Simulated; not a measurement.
Take HgTe in the zinc blende structure (space group F-43m, No. 216) as the base.

```
CELL_PARAMETERS angstrom
      0.00000     3.28639     3.28639
      3.28639     0.00000     3.28639
      3.28639     3.28639     0.00000
ATOMIC_POSITIONS crystal
  Hg 0.00000 0.00000 0.00000
  Te 0.25000 0.25000 0.25000
```

Cartesian axes are those of the cell as printed.

Method: r2SCAN (PAW; 500 eV plane waves; no SOC).

For the base:

The pressure comes out as 0.0 GPa and the band gap is zero. The shortest interatomic distance comes out as 2.846 Å.

Now apply this change: the cell is stretched by 2.00 % along z with no lateral relaxation, atoms relaxed at fixed cell.

Task: How does this affect the energy relative to the base?

Result: The energy increases by 2.2 meV/atom.

Task: Estimate the effect on the pressure.

Result: The pressure (mean of the normal stresses, compression positive) goes from zero to -0.8 GPa.

Task: What happens to the band gap?

Result: The band gap stays zero.

Task: Estimate the effect on the shortest interatomic distance.

Result: The shortest interatomic distance grows by 0.019 Å, from 2.846 Å to 2.865 Å.

Spin-orbit coupling, missing from the scalar runs, can matter with Hg and Te. The stretched cell carries an imposed strain; the base is relaxed. Stability against distortions was not tested. The final runs are not spin-polarised. The zero gap of the base is a property of the material: zinc blende HgTe is a semimetal with an inverted band order.
